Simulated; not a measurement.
Consider CsSnBr$_{3}$ in the cubic perovskite structure (space group Pm-3m, No. 221; a = 5.764 Å).

Structures relaxed with Kohn–Sham DFT with the PBEsol functional, run with PAW and 420 eV plane waves, no SOC.

Base:

Simulated powder pattern, Co Kα, λ = 1.79026 Å (kinematic, ideal powder, no thermal factors, no anomalous dispersion; the 8 strongest lines at most, above 2 %, up to 2θ = 90°):

```json
[
 {"2θ (°)": "25.37", "I/Imax (%)": "55", "hkl": "(110)"},
 {"2θ (°)": "31.20", "I/Imax (%)": "54", "hkl": "(111)"},
 {"2θ (°)": "36.19", "I/Imax (%)": "100", "hkl": "(200)"},
 {"2θ (°)": "44.71", "I/Imax (%)": "25", "hkl": "(211)"},
 {"2θ (°)": "52.11", "I/Imax (%)": "71", "hkl": "(220)"},
 {"2θ (°)": "62.00", "I/Imax (%)": "23", "hkl": "(311)"},
 {"2θ (°)": "65.08", "I/Imax (%)": "24", "hkl": "(222)"},
 {"2θ (°)": "87.97", "I/Imax (%)": "34", "hkl": "(420)"}
]
```

Modification: full substitution Br → I; the structure is relaxed again.

After the change:

Simulated powder pattern, Co Kα, λ = 1.79026 Å (kinematic, ideal powder, no thermal factors, no anomalous dispersion; the 8 strongest lines at most, above 2 %, up to 2θ = 90°):

| 2θ (°) | I/Imax (%) | hkl |
|---|---|---|
| 16.79 | 19 | (100) |
| 23.83 | 19 | (110) |
| 29.30 | 75 | (111) |
| 33.96 | 100 | (200) |
| 48.78 | 73 | (220) |
| 57.93 | 34 | (311) |
| 60.77 | 25 | (222) |
| 81.53 | 34 | (420) |

The indices refer to each structure's own conventional cell; one index is shown for lines that coincide.

Stability against distortions was not tested. Many cubic perovskites are stable only at high temperature; tilts and polar distortions were not tested.
